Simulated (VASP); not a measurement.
## SiC: energy against the displacement of an atom

SiC (zinc blende, F-43m, 10.159 Å³/atom and stress up to 0.16 GPa in the relaxed cell, cube axes along x, y and z) under a displacement u of the C atom at (1.083, 1.083, 1.083) Å, one of the 2 atoms in the cell, and of all its periodic images, along (0, 0, 1). LDA in VASP (plane waves, PAW), 600 eV, 12×12×12 Γ-centred mesh, Gaussian smearing 0.05 eV; the cell and the other atoms are held.

Here q stands for square of the displacement and y for E less E0.

```csv
square of the displacement (Å²),E less E0 (meV/cell)
0.0000,0.0
0.0004,3.9
0.0016,15.7
0.0049,47.9
0.0324,?
```

Fit y against q with a straight line, and predict the withheld value at q = 0.0324.

Means: q 0.0017250, y 16.88. About the means, the sum of products is 0.14495 and the sum of squares of q is 1.4827e-5; the slope is their ratio. Least squares gives y = 0.01 + 9776·q. Residuals (row less fit): -0.01, -0.02, 0.05, -0.01; standard error 0.04 (degrees of freedom: 2). By symmetry the energy is the same for u and −u. Twice the slope is the force constant of this zone-centre displacement, 19.55 ± 0.02 eV/Å². At the withheld row, y = 0.01 + 9776 × 0.0324 = 316.75 meV/cell. The calculation gives 311.2 meV/cell, 5.55 meV/cell below the prediction (1.8 % of the range of y in the table). The row lies outside the fitted rows, so this is an extrapolation. The scatter of the fitted rows lies at the last printed digit.

A polynomial of degree 2 through the 6 other runs of the series gives 311.2 there, so most of the miss is curvature that the fit leaves out. Rows are the converged runs of the series near zero and its far end, less any whose ions stayed unrelaxed beside relaxed ones; series whose fitted rows scatter by over a few per cent of the range, as at a crossing or softening among them, aren't shown in this form. Most that stay on the fit to the last digits aren't either.
